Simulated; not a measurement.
A periodic model of liquid or glassy (it is in mid-quench) Al$_{24}$Ba$_{4}$O$_{40}$: The frame is taken from the quench, at a set temperature of 1885 K (mean kinetic temperature of the ramp that ends there 2106 K), run with the CHGNet potential and a short-range wall. O atoms were pushed apart under 1.9 Å during the dynamics, to hinder bonds among them. The volume is set by the preparation, not predicted. It is a model cell: composition and starting density were chosen by hand, and all elements were melted together. The stretch lasted under a few ps.

```
CELL_PARAMETERS angstrom
      9.39000     0.00000     0.00000
      0.00000     9.39000     0.00000
      0.00000     0.00000     9.39000
ATOMIC_POSITIONS crystal
  Al 0.28109 0.64691 0.93570
  Al 0.00753 0.86936 0.81075
  Al 0.42058 0.77752 0.37976
  Al 0.19161 0.61023 0.63226
  Al 0.08919 0.29141 0.52097
  Al 0.67999 0.67346 0.40400
  Al 0.98096 0.78022 0.45030
  Al 0.64856 0.00776 0.15282
  Al 0.86193 0.44809 0.34926
  Al 0.40108 0.10698 0.34470
  Al 0.63953 0.36826 0.77776
  Al 0.58406 0.34374 0.33014
  Al 0.20474 0.54412 0.31974
  Al 0.22241 0.33180 0.84063
  Al 0.17319 0.01111 0.51316
  Al 0.72583 0.30641 0.07021
  Al 0.95100 0.24158 0.86052
  Al 0.27802 0.35353 0.14166
  Al 0.73612 0.02991 0.88889
  Al 0.93929 0.56159 0.73933
  Al 0.49043 0.54490 0.09495
  Al 0.47507 0.61752 0.70744
  Al 0.36241 0.32331 0.56627
  Al 0.65621 0.74907 0.88297
  Ba 0.02389 0.07938 0.16444
  Ba 0.70861 0.07295 0.54437
  Ba 0.95784 0.60258 0.09184
  Ba 0.35308 0.98612 0.89836
  O  0.20713 0.18382 0.42427
  O  0.60966 0.11188 0.02109
  O  0.61316 0.41921 0.97817
  O  0.95884 0.63840 0.59312
  O  0.89864 0.01905 0.80664
  O  0.89149 0.72458 0.84215
  O  0.47469 0.25835 0.44398
  O  0.12125 0.24864 0.97385
  O  0.25725 0.67821 0.43226
  O  0.79859 0.81502 0.43848
  O  0.70544 0.45963 0.44335
  O  0.75477 0.88398 0.03901
  O  0.80126 0.41093 0.19498
  O  0.22502 0.45226 0.50522
  O  0.44245 0.42429 0.21724
  O  0.08807 0.29109 0.70117
  O  0.85712 0.18156 0.00699
  O  0.84601 0.40938 0.82752
  O  0.49081 0.91945 0.25299
  O  0.64356 0.18996 0.26035
  O  0.66673 0.57575 0.75910
  O  0.69219 0.20433 0.75402
  O  0.53458 0.70503 0.50964
  O  0.14697 0.81035 0.95045
  O  0.34756 0.24037 0.73081
  O  0.29448 0.62674 0.14690
  O  0.55798 0.67025 0.23373
  O  0.05444 0.92387 0.40753
  O  0.63787 0.91359 0.78279
  O  0.35614 0.18685 0.16393
  O  0.11423 0.41920 0.19947
  O  0.30949 0.47001 0.96330
  O  0.35209 0.97026 0.49497
  O  0.14083 0.91382 0.68783
  O  0.93695 0.25722 0.42380
  O  0.46858 0.43725 0.69466
  O  0.48196 0.71614 0.92856
  O  0.12104 0.53905 0.80646
  O  0.31775 0.70508 0.73458
  O  0.01010 0.60312 0.35942
```

These are PBE, scalar-relativistic without spin-orbit coupling (plane waves to 420 eV, PAW) values and carry that method's errors. Sampling: the zone centre alone; Fermi-Dirac width 0.1 eV; no spin polarisation.

Q: What static pressure (without the ions' kinetic part) does the frame have on this sampling and cutoff?

A: 4.62 GPa

Q: Which atoms bear the largest forces, and how large is the r.m.s. force component?

A: Al20 (8.35 eV/Å along [-0.42, -0.25, 0.87]), Al7 (7.47 eV/Å along [-0.39, -0.89, 0.25]), Al9 (7.22 eV/Å along [0.68, -0.29, 0.68]), Al11 (6.03 eV/Å along [-0.07, 0.94, 0.33]), O32 (6.00 eV/Å along [0.54, 0.46, -0.71]), O56 (5.05 eV/Å along [0.35, 0.83, -0.44]), Al22 (5.04 eV/Å along [0.93, 0.26, -0.27]), O60 (4.96 eV/Å along [0.27, -0.96, -0.03]). The r.m.s. component is 1.91 eV/Å.
